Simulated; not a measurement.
## How far to go with zone-centre phonons against the mesh: CaSi2 (P-3m1, 3 atoms in the cell)

```xyz
3
Lattice="3.8650 0.0000 0.0000 -1.9325 3.3472 0.0000 0.0000 0.0000 4.8931" Properties=species:S:1:pos:R:3 pbc="T T T"
Ca     0.0000     0.0000     0.0000
Si     1.9325     1.1157     2.8594
Si     0.0000     2.2314     2.0337
```

Computed with LDA (PW92), default PAW files made with PBE (plane waves).

Base settings: basis.ecutwfc = 420 eV; kpoints.mp_grid.grid = 10 10 7; hamiltonian.xc = lda; hamiltonian.pseudopotentials = {kind: paw} (the program's default PAW files); scf.occupations.method = gaussian; scf.occupations.width = 0.1 eV.

In this ladder: phonons.method = dfpt.

Frequencies are those of the unrelaxed cell, without the LO-TO term of polar crystals.

Only quantities that move along the ladder and can be compared are tabulated.

Core times come from one kind of shared machine, to one figure; runs under 30 s give none.

The starting cell comes from a database of computed structures (which also holds hypothetical and non-ambient phases and stackings), without a prior relaxation at this level. Its lattice was rescaled by up to half a per cent.

```tsv
kpoints.mp_grid.grid	highest zone-centre frequency (cm⁻¹)	lowest optical frequency (cm⁻¹)	core time / last (rough)
3 3 2	423.1	177.1	–
3 3 3	423.4	170.7	–
4 4 3	443.5	175.8	–
5 5 4	422.8	174.5	–
6 6 4	431.8	170.7	–
8 8 5	435.2	172.3	0.03
9 9 7	431.0	172.2	0.04
12 12 8	434.0	171.5	0.09
14 14 10	431.5	172.8	0.1
18 18 12	432.3	172.8	0.6
22 22 15	432.9	172.4	1
```

Coarsest kpoints.mp_grid.grid that holds the highest zone-centre frequency within 5 cm⁻¹ of the last step, with all finer ones: 6 6 4; the step before is off by 10 cm⁻¹.

Coarsest kpoints.mp_grid.grid that holds the lowest optical frequency within 1 cm⁻¹ of the last step, with all finer ones: 8 8 5, at about 0.03 of the last step's time; the step before is off by 1.7 cm⁻¹.

Two neighbours can agree and both be off: 3 3 2 and 3 3 3 differ by 0.3 cm⁻¹ in the highest zone-centre frequency, yet lie about 9.5 cm⁻¹ from the last step.

Keys are those of the program.
